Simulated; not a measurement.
Reference: CdSe (F-43m), PBEsol with spin-orbit coupling, rigid bands (plane waves, PAW); geometry: cell and atoms relaxed with PBEsol.

```cif
data_Cd4Se4
_chemical_formula_sum 'Cd4 Se4'
_space_group_name_H-M_alt 'F-43m'
_space_group_IT_number 216
_space_group_name_Hall 'F -4 2 3'
_cell_length_a 6.08145
_cell_length_b 6.08145
_cell_length_c 6.08145
_cell_angle_alpha 90.000
_cell_angle_beta 90.000
_cell_angle_gamma 90.000
loop_
_atom_site_label
_atom_site_type_symbol
_atom_site_symmetry_multiplicity
_atom_site_Wyckoff_symbol
_atom_site_fract_x
_atom_site_fract_y
_atom_site_fract_z
_atom_site_occupancy
Cd1 Cd 4 a 0.00000 0.00000 0.00000 1
Se1 Se 4 c 0.25000 0.25000 0.25000 1
```
(The calculation used a cell of 2 atoms; values per cell refer to that cell.)

The band gap is 0.36 eV and the hole conductivity mass is 0.76 mₑ. The Seebeck coefficient, p-type 1e19 cm⁻³ is 305 μV/K.

Question: Replace Se by Te on the same sites and relax. What happens?

Answer: CdTe (F-43m): volume per atom 28.1 to 34.2 Å³; band gap stays about the same (0.364 eV to 0.378 eV); hole conductivity mass falls (0.76 mₑ to 0.54 mₑ); Seebeck coefficient, p-type 1e19 cm⁻³ falls (305 μV/K to 265 μV/K).

Question: Replace Cd by Zn on the same sites and relax. What happens?

Answer: ZnSe (F-43m): volume per atom 28.1 to 22.3 Å³; band gap rises (0.36 eV to 1.11 eV); hole conductivity mass falls (0.76 mₑ to 0.66 mₑ); Seebeck coefficient, p-type 1e19 cm⁻³ stays about the same (305 μV/K to 297 μV/K).

Question: Replace Cd by Be on the same sites and relax. What happens?

Answer: BeSe (F-43m): volume per atom 28.1 to 16.9 Å³; band gap rises (0.36 eV to 2.32 eV); hole conductivity mass falls (0.76 mₑ to 0.56 mₑ); Seebeck coefficient, p-type 1e19 cm⁻³ stays about the same (305 μV/K to 290 μV/K).

Moves up to 5 % count as about the same. Masses are for dilute carriers at 300 K, harmonic means over directions unless an axis is named. Seebeck coefficients are for the stated density at 300 K, with one relaxation time for all states and whether or not that doping can be reached.
